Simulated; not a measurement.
# (CaTe)6/(KBr)6 rock salt (001) superlattice on CaTe

A (001) superlattice of 6 layers of CaTe and 6 of KBr (both in the rock salt type), in-plane lattice that of CaTe; the cell holds Ca6Te6K6Br6.

Calculation: PBE (plane waves to 420 eV, PAW). No spin–orbit coupling; with elements this heavy it can move edges by tenths of an eV. Its k-point mesh 5×5×1, Fermi–Dirac width 0.01 eV.

period: 39.77 Å
in-plane lattice vector: 4.520 Å
strain of bulk KBr held on this lattice, in plane and along the normal: -4.63 %, then +1.64 %
PBE gap of the superlattice over the mesh and listed points off it: 1.68 eV
band offsets: not given, since the middle of a layer isn't like its bulk (the averaged potential bends, or planes rumple or pair)

```yaml
crystal:
  lattice:
    - [4.51994, 0.00000, 0.00000]
    - [0.00000, 4.51994, 0.00000]
    - [0.00000, 0.00000, 39.77011]
  atoms:
    - { symbol: Ca, position: [0.00000, 0.00000, 0.99994] }
    - { symbol: Te, position: [0.50000, 0.50000, 0.99958] }
    - { symbol: Ca, position: [0.50000, 0.50000, 0.07971] }
    - { symbol: Te, position: [0.00000, 0.00000, 0.07987] }
    - { symbol: Ca, position: [0.00000, 0.00000, 0.16021] }
    - { symbol: Te, position: [0.50000, 0.50000, 0.16012] }
    - { symbol: Ca, position: [0.50000, 0.50000, 0.24049] }
    - { symbol: Te, position: [0.00000, 0.00000, 0.24058] }
    - { symbol: Ca, position: [0.00000, 0.00000, 0.32099] }
    - { symbol: Te, position: [0.50000, 0.50000, 0.32083] }
    - { symbol: Ca, position: [0.50000, 0.50000, 0.40076] }
    - { symbol: Te, position: [0.00000, 0.00000, 0.40112] }
    - { symbol: K, position: [0.00000, 0.00000, 0.48692] }
    - { symbol: Br, position: [0.50000, 0.50000, 0.48277] }
    - { symbol: K, position: [0.50000, 0.50000, 0.57064] }
    - { symbol: Br, position: [0.00000, 0.00000, 0.57193] }
    - { symbol: K, position: [0.00000, 0.00000, 0.65758] }
    - { symbol: Br, position: [0.50000, 0.50000, 0.65709] }
    - { symbol: K, position: [0.50000, 0.50000, 0.74312] }
    - { symbol: Br, position: [0.00000, 0.00000, 0.74361] }
    - { symbol: K, position: [0.00000, 0.00000, 0.83006] }
    - { symbol: Br, position: [0.50000, 0.50000, 0.82877] }
    - { symbol: K, position: [0.50000, 0.50000, 0.91378] }
    - { symbol: Br, position: [0.00000, 0.00000, 0.91793] }
```
